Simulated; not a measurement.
Start of a relaxation of (CdO)11/(YN)7 rock salt (110) superlattice on YN:

```
CELL_PARAMETERS angstrom
      3.46918     0.00000     0.00000
      0.00000     4.90586     0.00000
      0.00000     0.00000    30.36378
ATOMIC_POSITIONS crystal
  Cd 0.00000 0.00000 0.00000
  O  0.00000 0.50000 0.00000
  Cd 0.50000 0.50000 0.05456
  O  0.50000 0.00000 0.05456
  Cd 0.00000 0.00000 0.10911
  O  0.00000 0.50000 0.10911
  Cd 0.50000 0.50000 0.16367
  O  0.50000 0.00000 0.16367
  Cd 0.00000 0.00000 0.21822
  O  0.00000 0.50000 0.21822
  Cd 0.50000 0.50000 0.27278
  O  0.50000 0.00000 0.27278
  Cd 0.00000 0.00000 0.32733
  O  0.00000 0.50000 0.32733
  Cd 0.50000 0.50000 0.38189
  O  0.50000 0.00000 0.38189
  Cd 0.00000 0.00000 0.43644
  O  0.00000 0.50000 0.43644
  Cd 0.50000 0.50000 0.49100
  O  0.50000 0.00000 0.49100
  Cd 0.00000 0.00000 0.54556
  O  0.00000 0.50000 0.54556
  Y  0.50000 0.50000 0.60140
  N  0.50000 0.00000 0.60140
  Y  0.00000 0.00000 0.65852
  N  0.00000 0.50000 0.65852
  Y  0.50000 0.50000 0.71565
  N  0.50000 0.00000 0.71565
  Y  0.00000 0.00000 0.77278
  N  0.00000 0.50000 0.77278
  Y  0.50000 0.50000 0.82990
  N  0.50000 0.00000 0.82990
  Y  0.00000 0.00000 0.88703
  N  0.00000 0.50000 0.88703
  Y  0.50000 0.50000 0.94416
  N  0.50000 0.00000 0.94416
```

Level of theory: PBE (plane waves to 420 eV, PAW). Scalar-relativistic, without spin–orbit coupling. Its k-point mesh 9×6×1, Fermi–Dirac width 0.01 eV.

Held fixed: cell quantities a, b, angles; free forces relaxed under 0.02 eV/Å.

**Question.** What does it relax into, and how much energy is released?

**Answer.** The energy falls by 0.298 eV, and the end has space group Pmmm, which the start had and the run cannot lower.

```
CELL_PARAMETERS angstrom
      3.46918     0.00000     0.00000
      0.00000     4.90586     0.00000
      0.00000     0.00000    30.13900
ATOMIC_POSITIONS crystal
  Cd 0.00000 0.00000 0.99751
  O  0.00000 0.50000 0.99782
  Cd 0.50000 0.50000 0.05659
  O  0.50000 0.00000 0.05384
  Cd 0.00000 0.00000 0.10896
  O  0.00000 0.50000 0.10867
  Cd 0.50000 0.50000 0.16445
  O  0.50000 0.00000 0.16333
  Cd 0.00000 0.00000 0.21828
  O  0.00000 0.50000 0.21811
  Cd 0.50000 0.50000 0.27278
  O  0.50000 0.00000 0.27278
  Cd 0.00000 0.00000 0.32728
  O  0.00000 0.50000 0.32745
  Cd 0.50000 0.50000 0.38111
  O  0.50000 0.00000 0.38222
  Cd 0.00000 0.00000 0.43660
  O  0.00000 0.50000 0.43689
  Cd 0.50000 0.50000 0.48897
  O  0.50000 0.00000 0.49172
  Cd 0.00000 0.00000 0.54805
  O  0.00000 0.50000 0.54774
  Y  0.50000 0.50000 0.59939
  N  0.50000 0.00000 0.60413
  Y  0.00000 0.00000 0.65713
  N  0.00000 0.50000 0.65698
  Y  0.50000 0.50000 0.71503
  N  0.50000 0.00000 0.71583
  Y  0.00000 0.00000 0.77278
  N  0.00000 0.50000 0.77278
  Y  0.50000 0.50000 0.83052
  N  0.50000 0.00000 0.82972
  Y  0.00000 0.00000 0.88842
  N  0.00000 0.50000 0.88858
  Y  0.50000 0.50000 0.94616
  N  0.50000 0.00000 0.94142
```
